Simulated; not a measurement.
Nb under a change: biaxial strain −0.60 %, plane normal [111], relaxed out of plane

The reference is Nb in the bcc (W type) structure (space group Im-3m, No. 229; a = 3.2729 Å; relaxed with 0.1 eV smearing). Axes: x, y, z lie along the cube axes.

Now apply this change: biaxial strain −0.60 %, plane normal [111], relaxed out of plane (Cartesian); in-plane vectors clamped, the third vector and the atoms free.

Computed with PBEsol, PAW, 420 eV (no SOC), earlier PAW set. Settings: 28×28×28 k-points, 0.1 eV Fermi–Dirac smearing.

| quantity | base | changed | shift |
|---|---|---|---|
| shortest interatomic distance | 5.356 bohr | 5.334 bohr | -0.022 bohr |
| energy relative to the base (free energy F) | 0 meV/atom | +0.3 meV/atom | +0.3 meV/atom |
| pressure (mean of the normal stresses, compression positive) | 0.0 GPa | 0.3 GPa | +0.3 GPa |
| band gap | zero | zero | – |
| out-of-plane strain | – | +1.02 % | – |
| mean in-plane stress (compression positive) | – | +0.5 GPa | – |

Cost of the whole job for the changed cell (relaxation, final SCF and bands): roughly 4 core-minutes.

Whether these cells are dynamically stable was not tested. All final runs are without spin polarisation.
